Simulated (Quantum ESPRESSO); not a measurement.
```
HfCo2
1.0
    0.00000     3.39726     3.39726
    3.39726     0.00000     3.39726
    3.39726     3.39726     0.00000
Hf Co
2 4
Cartesian
  0.00000   0.00000   0.00000
  1.69863   1.69863   1.69863
  4.24658   4.24658   4.24658
  4.24658   2.54795   2.54795
  2.54795   2.54795   4.24658
  2.54795   4.24658   2.54795
```
Moments meant for the start (each program seeds them in its own way; μB, in the order of the atoms Hf Hf Co Co Co Co): 0.0 0.0 3.0 3.0 3.0 3.0.

Level of theory: PBEsol, PSlibrary ultrasoft (PBE) pseudopotentials (plane waves; Quantum ESPRESSO).

The set-up and first iterations of a Quantum ESPRESSO log for HfCo2 (Fd-3m, 6 atoms in the cell):

```
     file Co.pbe-n-rrkjus_psl.1.0.0.UPF: wavefunction(s)  3D renormalized

     Message from routine setup:
     using ibrav=0 with symmetry is DISCOURAGED, use correct ibrav instead
     G-vector sticks info
     --------------------
     sticks:   dense  smooth     PW     G-vecs:    dense   smooth      PW
     Sum        1135     745    235                24933    13539    2277

     bravais-lattice index     =            0
     lattice parameter (alat)  =       9.0791  a.u.
     unit-cell volume          =     529.1940 (a.u.)^3
     number of atoms/cell      =            6
     number of atomic types    =            2
     number of electrons       =        60.00
     number of Kohn-Sham states=           36
     kinetic-energy cutoff     =      33.0000  Ry
     charge density cutoff     =     198.0000  Ry
     scf convergence threshold =      1.0E-09
     mixing beta               =       0.3000
   [... lines left out ...]
         5        Co     tau(   5) = (   0.5303301   0.5303301   0.8838835  )
         6        Co     tau(   6) = (   0.5303301   0.8838835   0.5303301  )

   Crystallographic axes

     site n.     atom                  positions (cryst. coord.)
         1        Hf     tau(   1) = (  0.0000000  0.0000000  0.0000000  )
         2        Hf     tau(   2) = (  0.2500000  0.2500000  0.2500000  )
         3        Co     tau(   3) = (  0.6250000  0.6250000  0.6250000  )
         4        Co     tau(   4) = (  0.1250000  0.6250000  0.6250000  )
         5        Co     tau(   5) = (  0.6250000  0.6250000  0.1250000  )
         6        Co     tau(   6) = (  0.6250000  0.1250000  0.6250000  )

     number of k points=    29  Marzari-Vanderbilt smearing, width (Ry)=  0.0073
                       cart. coord. in units 2pi/alat
        k(    1) = (   0.0000000   0.0000000   0.0000000), wk =   0.0019531
        k(    2) = (   0.0883883   0.0883883  -0.0883883), wk =   0.0156250
        k(    3) = (   0.1767767   0.1767767  -0.1767767), wk =   0.0156250
   [... 26 lines left out ...]

     Dense  grid:    24933 G-vectors     FFT dimensions: (  48,  48,  48)

     Smooth grid:    13539 G-vectors     FFT dimensions: (  36,  36,  36)

     Initial potential from superposition of free atoms

     starting charge      59.9951, renormalised to      60.0000
     Self-consistent Calculation

     iteration #  1     ecut=    33.00 Ry     beta= 0.30

---- Real-time Memory Report at c_bands before calling an iterative solver
           136 MiB given to the printing process from OS
            92 MiB allocation reported by mallinfo(arena+hblkhd)
------------------

     total energy              =    -552.19599655 Ry
     estimated scf accuracy    <       0.81448578 Ry

     total magnetization       =     4.58 Bohr mag/cell
     absolute magnetization    =     5.25 Bohr mag/cell

     iteration #  2     ecut=    33.00 Ry     beta= 0.30

---- Real-time Memory Report at c_bands before calling an iterative solver
           195 MiB given to the printing process from OS
           100 MiB allocation reported by mallinfo(arena+hblkhd)
------------------

     total energy              =    -552.22575640 Ry
     estimated scf accuracy    <       2.01368860 Ry

     total magnetization       =     6.10 Bohr mag/cell
     absolute magnetization    =     6.98 Bohr mag/cell

     iteration #  3     ecut=    33.00 Ry     beta= 0.30

---- Real-time Memory Report at c_bands before calling an iterative solver
           195 MiB given to the printing process from OS
           101 MiB allocation reported by mallinfo(arena+hblkhd)
------------------

     total energy              =    -552.44018308 Ry
     estimated scf accuracy    <       0.10739857 Ry

     total magnetization       =     4.46 Bohr mag/cell
   [... lines left out ...]
```

Will this run converge, and how will it end?

The run converged in 31 iterations. Its thresholds were met; that alone does not show that basis and mesh suffice. Warnings to mind: c_bands:  2 eigenvalues not converged. It ends on: free energy E − TS -7516.9928 eV; Fermi level (on the code's own zero) 16.04 eV; pressure -7.82 GPa; size of the cell's spin moment 1.81 μB; site moments (μB, in the program's spheres or projections) Hf -0.09, Hf -0.09, Co 0.54, Co 0.54, Co 0.54, Co 0.54. The log goes on:

```
   [... 26 blocks of this kind left out ...]

     iteration # 30     ecut=    33.00 Ry     beta= 0.30

---- Real-time Memory Report at c_bands before calling an iterative solver
   [... lines left out ...]

     iteration # 31     ecut=    33.00 Ry     beta= 0.30

---- Real-time Memory Report at c_bands before calling an iterative solver
           202 MiB given to the printing process from OS
           107 MiB allocation reported by mallinfo(arena+hblkhd)
------------------

     Magnetic moment per site  (integrated on atomic sphere of radius R)
     atom   1 (R=0.242)  charge=  9.6069  magn= -0.0895
     atom   2 (R=0.242)  charge=  9.6069  magn= -0.0895
     atom   3 (R=0.206)  charge=  7.5113  magn=  0.5399
     atom   4 (R=0.206)  charge=  7.5113  magn=  0.5399
     atom   5 (R=0.206)  charge=  7.5113  magn=  0.5399
     atom   6 (R=0.206)  charge=  7.5113  magn=  0.5399
     End of self-consistent calculation

     the Fermi energy is    16.0422 ev

!    total energy              =    -552.48877784 Ry
     estimated scf accuracy    <          5.2E-10 Ry
     smearing contrib. (-TS)   =       0.00056633 Ry
     internal energy E=F+TS    =    -552.48934417 Ry

     total magnetization       =     1.81 Bohr mag/cell
     absolute magnetization    =     2.53 Bohr mag/cell

     convergence has been achieved in  31 iterations

     Forces acting on atoms (cartesian axes, Ry/au):

     atom    1 type  1   force =    -0.00000000    0.00000000    0.00000000
   [... zero for the other atoms too ...]

     Total force =     0.000000     Total SCF correction =     0.000000

          total   stress  (Ry/bohr**3)                   (kbar)     P=      -78.18
  -0.00053149   0.00000000  -0.00000000          -78.18        0.00       -0.00
   0.00000000  -0.00053149  -0.00000000            0.00      -78.18       -0.00
  -0.00000000  -0.00000000  -0.00053149           -0.00       -0.00      -78.18

   JOB DONE.
```

For comparison: a first run was changed to give this one (lattice scaled by 0.985; ecutwfc: 55 Ry → 33 Ry; ecutrho: 330 Ry → 198 Ry), and from it to this one the free energy goes up by 101 meV/atom, the pressure goes from -10.40 to -7.82 GPa and the size of the net moment goes from 0.47 to 0.30 μB/atom. Two changes are mixed here. Shrinking a cell whose pressure is negative should at first lower its energy, so the rise comes from the lower cutoff, not from the compression. The pressure at 33 Ry is likewise distorted by the small basis and is no measure of how far the cell is from equilibrium.

The starting cell comes from a database of published, mostly measured structures (it also holds non-ambient and calculated ones), without a prior relaxation at this level. For this run, on top of that: lattice scaled by 0.985. Spin-orbit coupling is off. The moments shrank to a small part of their start, leaving a weak ferromagnetic state of the metal; no other magnetic state was tried.

The run was DFT, PBEsol, plane waves, PSlibrary ultrasoft (PBE) pseudopotentials. Main settings of its input:

```
key                                                                             value
-----------  ------------------------------------------------------------------------
ecutwfc                                                                         33 Ry
ecutrho                                                                        198 Ry
occupations                                                                  smearing
smearing                                                           marzari-vanderbilt
degauss                                                                  0.0073499 Ry
nspin                                                                               2
input_dft                                                                      pbesol
potentials   {Hf: Hf.pbe-spn-rrkjus_psl.1.0.0.UPF, Co: Co.pbe-n-rrkjus_psl.1.0.0.UPF}
K_POINTS                                                        automatic 8 8 8 0 0 0
conv_thr                                                                     1e-09 Ry
mixing_beta                                                                       0.3
```
